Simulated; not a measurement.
The starting structures come from a database of crystals and need not be the phases stable at ambient conditions.

The first run of each system starts from parallel moments on all its atoms from V to Ni; any other order comes from its own run or couplings.

**CoCl₂: ordering temperature by several functionals**

Given:

Space group R-3m, hexagonal axes (No. 166); a = b = 3.4983 Å, c = 17.3088 Å, α = β = 90.00°, γ = 120.00°

```
atom  site  symmetry       x       y       z
----  ----  --------  ------  ------  ------
Co      3a       -3m  0.0000  0.0000  0.0000
Cl      6c        3m  0.0000  0.0000  0.2563
```
(The calculation used a cell of 3 atoms; values per cell refer to that cell.)

The cell was relaxed by PBE-D3(BJ), with U where the level has one.

All runs by the program (plane waves, PAW, no spin-orbit coupling). Each level starts from the same collinear signs and may move once to an order that its couplings favour. T is the Tyablikov value of a classical Heisenberg model on couplings at constrained moments; it is listed only where the order reached is stable and of the measured type (ferro-, ferri- or compensated antiferromagnetic; the pattern itself was not checked), and not for crystals whose measured order is non-collinear or of long period. A U of 3.0 eV on halides and chalcogenides is a pick.

| level | largest site moment (μB, in a sphere of 0.41 times the shortest bond) | state reached | T (K) | rough cost of the first couplings against PBE (one kind of shared host) |
|---|---|---|---|---|
| LDA | 2.44 | ferromagnetic, metal, with a large smearing term in a cell that keeps its symmetry | not comparable | about 5 times |
| PBE | [?] | antiferromagnetic (compensated), doubled cell, with a gap | [?] | 1 |
| PBE+U (Co 3.0 eV) | [?] | ferromagnetic, with a gap | not comparable | about 3 times |
| PBEsol | 2.48 | ferromagnetic, metal, with a large smearing term in a cell that keeps its symmetry | not comparable | about 5 times |

The ferromagnetic states of LDA, PBE+U and PBEsol are not the lowest by their own couplings, which favour other orders. The runs differ in settings, so the costs are not those of the functionals themselves: the couplings used a 12×12×12 k-mesh for LDA and PBEsol and 8×8×8 for PBE+U and the doubled PBE cell, and PBE+U had a cutoff of 900 eV against 420 eV for the rest.

Some entries are withheld; supply them.


- PBE, largest site moment (μB, in a sphere of 0.41 times the shortest bond): 2.49
- PBE, T (K): 53
- PBE+U (Co 3.0 eV), largest site moment (μB, in a sphere of 0.41 times the shortest bond): 2.61

How do these compare with the measured Néel temperature?

Measured: 25 K (measured; Michael McGuire, Crystals (2017), arXiv:1704.08225). PBE gives 2.1 times that. Classical moments lower the value against quantum spins, most for small spins.

The program is an electronic-structure code.
